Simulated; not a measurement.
Take BAs in the zinc blende structure (space group F-43m, No. 216; a = 4.768 Å) as the base.

Structures relaxed with PBEsol (PAW, no SOC), earlier PAW set.

Base:

Simulated powder pattern, Cu Kα, λ = 1.54184 Å (kinematic, ideal powder, no thermal factors, no anomalous dispersion; the 14 strongest lines at most, above 2 %, up to 2θ = 90°):

```csv
2θ (°),I/Imax (%),hkl
32.53,100,(111)
37.74,40,(200)
54.43,40,(220)
64.86,40,(311)
68.13,9.5,(222)
80.60,6.3,(400)
89.63,17,(331)
```

One thing is altered: an isotropic linear strain of −0.49 %, atoms relaxed at fixed cell.

After the change:

Simulated powder pattern, Cu Kα, λ = 1.54184 Å (kinematic, ideal powder, no thermal factors, no anomalous dispersion; the 14 strongest lines at most, above 2 %, up to 2θ = 90°):

| 2θ (°) | I/Imax (%) | hkl |
|---|---|---|
| 32.69 | 100 | (111) |
| 37.93 | 40 | (200) |
| 54.72 | 40 | (220) |
| 65.22 | 40 | (311) |
| 68.51 | 9.5 | (222) |
| 81.08 | 6.3 | (400) |

The (331) line is missing after the change only because it moves just past the 90° limit; it is not extinguished.

The indices refer to the base's conventional cell; one index is shown for lines that coincide.

Stability against distortions was not tested.
